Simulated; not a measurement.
We consider HfGeSe (P4/nmm, No. 129, 6 atoms in the cell; start mp-7917), described by r²SCAN (PAW).

Settings: plane-wave cutoff 560 eV, 16×16×8 k mesh (along the axes of the cell as run), Fermi–Dirac smearing 0.05 eV, scalar-relativistic PAW data made under PBE.

Cell (relaxed at this level):

```
CELL_PARAMETERS angstrom
      3.70555     0.00000     0.00000
      0.00000     3.70555     0.00000
      0.00000     0.00000     8.22725
ATOMIC_POSITIONS crystal
  Hf 0.00000 0.50000 0.73962
  Hf 0.50000 0.00000 0.26038
  Ge 0.00000 0.00000 0.00000
  Ge 0.50000 0.50000 0.00000
  Se 0.50000 0.00000 0.62120
  Se 0.00000 0.50000 0.37880
```

Estimate the bulk modulus that the calculation returns.


* **bulk modulus**: 117 GPa

The run finds no gap.

Note: the bulk modulus is −V dP/dV from two relaxed cells at ±2 % in volume; the relaxation could not lower the start's symmetry, so the cell can be a saddle point above a distorted one.

Spin–orbit coupling is not included; it can open a gap where bands touch, and shift volumes and moduli.

Static lattice: no zero-point or thermal effects.

Cost on a shared machine: around 19 core-minutes (rough).

A start named mp-… is a Materials Project structure, which need not be a measured phase.

The program is a quantum-chemistry and plane-wave code.
